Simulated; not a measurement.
A calculation on BaSi2 (P-3m1, No. 164, 3 atoms in the cell; start mp-7655; a measured phase of this formula has another space group) returned lattice constant a 4.031 Å, lattice parameter c 5.259 Å, equilibrium volume per atom 24.67 Å³/atom, formation enthalpy -0.387 eV/atom.

Question: Which level of theory produced these numbers?
(A) PBE
(B) PBEsol
(C) LDA
(D) PBE-D4

Answer: D, PBE-D4

The others give: LDA 4.005 Å, 5.155 Å, 23.88 Å³/atom, -0.457 eV/atom; PBE 4.071 Å, 5.335 Å, 25.52 Å³/atom, -0.370 eV/atom; PBEsol 4.035 Å, 5.201 Å, 24.44 Å³/atom, -0.435 eV/atom.

Unless a cell is named, each level is at its own relaxed cell (LDA 23.88, PBE 25.52, PBE-D4 24.67, PBEsol 24.44 Å³/atom).

Caveats: a distance lies near a switch of the dispersion term, which can move the cell (PBE-D4); the relaxation could not lower the start's symmetry, so the cell can be a saddle point above a distorted one (LDA, PBE, PBEsol, PBE-D4). The program's density-functional and Hartree–Fock values are scalar-relativistic unless marked +SOC, with PAW data made under PBE.

A start named mp-… is a Materials Project structure, which need not be a measured phase.
